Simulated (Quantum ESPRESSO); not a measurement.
## Worked example: self-consistent single point of Cs2O (R-3m, 3 atoms in the cell) in Quantum ESPRESSO

Level of theory: PBEsol, GBRV 1.5 ultrasoft (PBESOL) pseudopotentials (plane waves; Quantum ESPRESSO).

Input:

```fortran
&control
  calculation = 'scf',
  outdir = './work',
  pseudo_dir = './',
  tprnfor = .true.,
  tstress = .true.,
/
&system
  ibrav = 0,
  nat = 3,
  ntyp = 2,
  ecutwfc = 40,
  ecutrho = 200,
  occupations = 'fixed',
  nbnd = 16,
/
&electrons
  conv_thr = 1.0d-9,
/
ATOMIC_SPECIES
Cs   132.9055  cs_pbesol_v1.uspp.F.UPF
O     15.9990  o_pbesol_v1.2.uspp.F.UPF
ATOMIC_POSITIONS angstrom
Cs    0.00000000    0.00000000    5.18183840
Cs    0.00000000    0.00000000   14.91215260
O     0.00000000    0.00000000    0.00000000
K_POINTS automatic
8 8 8  0 0 0
CELL_PARAMETERS angstrom
   2.09896499     1.21183800     6.69799700
  -2.09896499     1.21183800     6.69799700
   0.00000000    -2.42367601     6.69799700
```

Output (repeated stretches shortened):

```
     Message from routine setup:
     using ibrav=0 with symmetry is DISCOURAGED, use correct ibrav instead
     G-vector sticks info
     --------------------
     sticks:   dense  smooth     PW     G-vecs:    dense   smooth      PW
     Sum        1621    1293    409                32949    23553    4181

     bravais-lattice index     =            0
     lattice parameter (alat)  =      13.4606  a.u.
     unit-cell volume          =     689.8308 (a.u.)^3
     number of atoms/cell      =            3
     number of atomic types    =            2
     number of electrons       =        24.00
     number of Kohn-Sham states=           16
     kinetic-energy cutoff     =      40.0000  Ry
     charge density cutoff     =     200.0000  Ry
     scf convergence threshold =      1.0E-09
     mixing beta               =       0.7000
     number of iterations used =            8  plain     mixing
     Exchange-correlation= SLA  PW   PSX  PSC
                           (   1   4  10   8   0   0   0)

     crystal axes: (cart. coord. in units of alat)
               a(1) = (   0.294674   0.170130   0.940331 )
               a(2) = (  -0.294674   0.170130   0.940331 )
               a(3) = (   0.000000  -0.340260   0.940331 )

     reciprocal axes: (cart. coord. in units 2 pi/alat)
               b(1) = (  1.696793  0.979644  0.354485 )
               b(2) = ( -1.696793  0.979644  0.354485 )
               b(3) = (  0.000000 -1.959287  0.354485 )

     ./cs_pbesol_v1.uspp.F.UPF
     Pseudo is Ultrasoft + core correction, Zval =  9.0
     Using radial grid of  905 points,  6 beta functions with:
     Q(r) pseudized with  6 coefficients,  rinner =    1.500   1.500   1.500
                                                       1.500   1.500

     ./o_pbesol_v1.2.uspp.F.UPF
     Pseudo is Ultrasoft + core correction, Zval =  6.0
     Using radial grid of  737 points,  5 beta functions with:
     Q(r) pseudized with  8 coefficients,  rinner =    0.900   0.900   0.900
                                                       0.900   0.900

     atomic species   valence    mass     pseudopotential
     Cs                9.00   132.90550     Cs( 1.00)
     O                 6.00    15.99900     O ( 1.00)

     12 Sym. Ops., with inversion, found

   Cartesian axes

     site n.     atom                  positions (alat units)
         1        Cs     tau(   1) = (   0.0000000   0.0000000   0.7274780  )
         2        Cs     tau(   2) = (   0.0000000   0.0000000   2.0935164  )
         3        O      tau(   3) = (   0.0000000   0.0000000   0.0000000  )

     number of k points=    65
                       cart. coord. in units 2pi/alat
        k(    1) = (   0.0000000   0.0000000   0.0000000), wk =   0.0039062
        k(    2) = (   0.0000000  -0.2449109   0.0443106), wk =   0.0234375
        k(    3) = (   0.0000000  -0.4898219   0.0886212), wk =   0.0234375
   [... 62 lines left out ...]

     Dense  grid:    32949 G-vectors     FFT dimensions: (  64,  64,  64)

     Smooth grid:    23553 G-vectors     FFT dimensions: (  60,  60,  60)

     Initial potential from superposition of free atoms

     starting charge      23.9245, renormalised to      24.0000

     Self-consistent Calculation

     iteration #  1     ecut=    40.00 Ry     beta= 0.70
     Davidson diagonalization with overlap
     ethr =  1.00E-02,  avg # of iterations =  2.7

     total energy              =    -157.27119445 Ry
     estimated scf accuracy    <       1.47949237 Ry

     iteration #  2     ecut=    40.00 Ry     beta= 0.70
     Davidson diagonalization with overlap
     ethr =  6.16E-03,  avg # of iterations =  3.2

     total energy              =    -155.60649001 Ry
     estimated scf accuracy    <      19.66409295 Ry

     iteration #  3     ecut=    40.00 Ry     beta= 0.70
     Davidson diagonalization with overlap
     ethr =  6.16E-03,  avg # of iterations =  4.1

     total energy              =    -158.16003734 Ry
     estimated scf accuracy    <       0.36475277 Ry

   [... 8 blocks of this kind left out ...]

     iteration # 12     ecut=    40.00 Ry     beta= 0.70
     Davidson diagonalization with overlap
     ethr =  9.10E-10,  avg # of iterations =  3.6

     total energy              =    -158.10598701 Ry
     estimated scf accuracy    <       0.00000024 Ry

     iteration # 13     ecut=    40.00 Ry     beta= 0.70
     Davidson diagonalization with overlap
     ethr =  9.10E-10,  avg # of iterations =  2.0

     End of self-consistent calculation

          k = 0.0000 0.0000 0.0000 (  2923 PWs)   bands (ev):

   -15.6688 -15.3790  -8.6544  -2.8761  -1.9083  -1.9083  -1.7308  -1.7308
    -1.7046   4.9811   5.3227   5.3227   6.7976   9.4689  10.9121  11.1099

          k = 0.0000-0.2449 0.0443 (  2942 PWs)   bands (ev):

   -15.6379 -15.3703  -8.6725  -2.8796  -2.1095  -1.9639  -1.8195  -1.7610
    -1.7292   5.1238   5.2665   5.3797   7.2423   9.5099  10.4804  11.0723

   [... 63 blocks of this kind left out ...]

     highest occupied, lowest unoccupied level (ev):     5.8626    6.7976

!    total energy              =    -158.10598704 Ry
     estimated scf accuracy    <          5.2E-10 Ry

     The total energy is the sum of the following terms:
     one-electron contribution =     -35.36535715 Ry
     hartree contribution      =      29.14901779 Ry
     xc contribution           =     -67.44844926 Ry
     ewald contribution        =     -84.44119843 Ry

     convergence has been achieved in  13 iterations

     Forces acting on atoms (cartesian axes, Ry/au):

     atom    1 type  1   force =     0.00000000    0.00000000    0.00908930
     atom    2 type  1   force =     0.00000000    0.00000000   -0.00908930
     atom    3 type  2   force =     0.00000000    0.00000000    0.00000000

     Total force =     0.012854     Total SCF correction =     0.000018

          total   stress  (Ry/bohr**3)                   (kbar)     P=      -10.62
  -0.00007648   0.00000000  -0.00000000          -11.25        0.00       -0.00
   0.00000000  -0.00007648  -0.00000000            0.00      -11.25       -0.00
   0.00000000  -0.00000000  -0.00006360            0.00       -0.00       -9.36

   JOB DONE.
```

The run converged in 13 iterations.

The starting cell comes from a database of computed structures (which also holds hypothetical and non-ambient phases and stackings), without a prior relaxation at this level.

Cost on one core of a shared machine: roughly 2 min.
